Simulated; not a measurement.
A structure of Ni(Si,Ge) alloy cell Ni4Ge3Si (MnP type start) off equilibrium:

```
CELL_PARAMETERS angstrom
     -5.30033     3.47712    -0.00669
      5.30033     3.47712     0.00669
     -0.00725    -3.47712    -5.77463
ATOMIC_POSITIONS crystal
  Ge 0.67602 0.49085 0.41688
  Ge 0.17602 0.99085 0.41688
  Si 0.82424 0.01082 0.58506
  Si 0.32424 0.51082 0.58506
  Ge 0.73183 0.42379 0.90562
  Ge 0.23183 0.92379 0.90561
  Ge 0.76392 0.07703 0.09095
  Ge 0.26392 0.57703 0.09095
  Ni 0.53060 0.03903 0.31964
  Ni 0.03060 0.53904 0.31964
  Ni 0.97832 0.45542 0.68374
  Ni 0.47832 0.95542 0.68374
  Ni 0.78024 0.77606 0.80630
  Ni 0.28023 0.27606 0.80630
  Ni 0.71483 0.72699 0.19183
  Ni 0.21483 0.22699 0.19183
```

Computed with PBE (plane waves to 420 eV, PAW). Spin–orbit coupling is left out; the runs are not spin-polarised. Its k-point mesh 6×6×6, Fermi–Dirac width 0.05 eV.

Q: What forces act on the atoms (eV/Å, in the order given), and what is the pressure?

A: 
| atom | Fx | Fy | Fz |
|---|---|---|---|
| Ge1 | 0.041 | 0.000 | 0.086 |
| Ge2 | 0.041 | 0.000 | 0.086 |
| Si3 | 0.000 | 0.000 | -0.037 |
| Si4 | 0.000 | 0.000 | -0.037 |
| Ge5 | -0.197 | 0.000 | -0.129 |
| Ge6 | -0.197 | 0.000 | -0.129 |
| Ge7 | 0.151 | 0.000 | 0.022 |
| Ge8 | 0.151 | 0.000 | 0.022 |
| Ni9 | -0.309 | 0.000 | 0.132 |
| Ni10 | -0.309 | 0.000 | 0.132 |
| Ni11 | 0.170 | 0.000 | -0.087 |
| Ni12 | 0.170 | 0.000 | -0.087 |
| Ni13 | 0.269 | 0.000 | 0.192 |
| Ni14 | 0.269 | 0.000 | 0.192 |
| Ni15 | -0.125 | 0.000 | -0.179 |
| Ni16 | -0.125 | 0.000 | -0.179 |

Pressure: 0.26 GPa.
